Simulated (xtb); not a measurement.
xtb 6.7.1, GFN2-xTB: W(NMe)2(OMe)(Me) (C[N]=[W]([CH3])(=[N]C)[O]C), 20 atoms. The geometry is a generated start, not checked to be a minimum at this level.

```yaml
method: GFN2-xTB
"--acc": 1 (default)
"--etemp (K)": 300 (default)
detailed input (--input): "none: ANC optimiser, Lindh (1995) Hessian, microcycle=20, maxdispl=1.0, hlow=0.01 (default)"
basis_functions: 50
valence_electrons: 50
```

```xyz
20

W      0.1452    -0.0299     0.1790
N     -1.5125    -0.6724    -0.0192
C     -2.8083    -1.0424    -0.4626
H     -2.7470    -1.8869    -1.1630
H     -3.4363    -1.3588     0.3807
H     -3.3107    -0.2071    -0.9721
N      0.4149     1.3361    -0.9430
C      0.3954     2.3088    -1.9762
H      0.8843     1.9225    -2.8813
H     -0.6348     2.5945    -2.2358
H      0.9367     3.2141    -1.6708
O      1.5249    -1.2471     0.4710
C      2.4680    -2.2601     0.4697
H      2.8506    -2.4285    -0.5496
H      3.3177    -1.9923     1.1164
H      2.0286    -3.2024     0.8388
C     -0.1111     1.0934     2.0831
H     -0.3415     0.3960     2.9065
H     -0.8968     1.8596     2.0871
H      0.8325     1.6028     2.3412
```

Charge 0 and multiplicity 1 are set for this test and not shown to be the ground state.

The structure is relaxed from this start with --opt LEVEL for the levels crude, sloppy, loose, lax, normal, tight, vtight, extreme, once each. Up to the end of the extreme run atoms move by at most 0.66 Å along an axis.

Task: Choose the cheapest level whose final energy lies within 5 meV of that of extreme.

Result: tight: 44 cycles against 68, ending 0.61 meV above.

| level | cycles | energy above the extreme run (meV) | gradient norm (eV/Å) |
|---|---|---|---|
| crude | 1 | 9.2 | 0.10 |
| sloppy | 1 | 9.2 | 0.10 |
| loose | 1 | 9.2 | 0.10 |
| lax | 1 | 9.2 | 0.10 |
| normal | 8 | 7.4 | 0.022 |
| tight | 44 | 0.61 | 0.020 |
| vtight | 68 | under 0.01 | 0.0024 |
| extreme | 68 | — | 0.0024 |
